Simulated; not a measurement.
Stackings of GaSe on PtSe2

Shifts are of the upper layer in fractions of its own cell; each row is held in its registry by symmetry or ends near it. The vacuum step is the top level less the bottom one. Sheets (PtSe2 octahedral (1T); layers strained to one cell).

Methods: PBE+D3(BJ) (plane waves to 420 eV, PAW); PBE (plane waves to 420 eV, PAW); r2SCAN (plane waves to 500 eV, PAW). Geometries and values that name no level are of the first. Scalar-relativistic, without spin–orbit coupling; PBE gaps are too small against experiment. A dipole correction is on.

```csv
registry and contact,space group,spacing (Å),energy over the lowest (meV/Å²),vacuum step (eV),PBE gap (eV)
"antiparallel, no shift; facing Se atop Se",P3m1,3.67,8.5,-0.09,1.29
"antiparallel, shifted by (1/3,2/3); facing atoms over hollows or bridges",P3m1,[?],0.0,-0.21,1.15
"antiparallel, shifted by (2/3,1/3); facing atoms over hollows or bridges",P3m1,3.05,0.9,-0.11,1.19
"parallel, no shift; facing atoms over hollows or bridges",P3m1,2.95,0.2,-0.24,1.18
"parallel, shifted by (1/3,2/3); facing atoms over hollows or bridges",P3m1,2.97,0.1,-0.10,1.16
"parallel, shifted by (2/3,1/3); facing Se atop Se",P3m1,3.68,8.7,-0.08,1.29
```

Question: Complete the blanks.

Answer: 
- antiparallel, shifted by (1/3,2/3); facing atoms over hollows or bridges, spacing (Å): 2.90
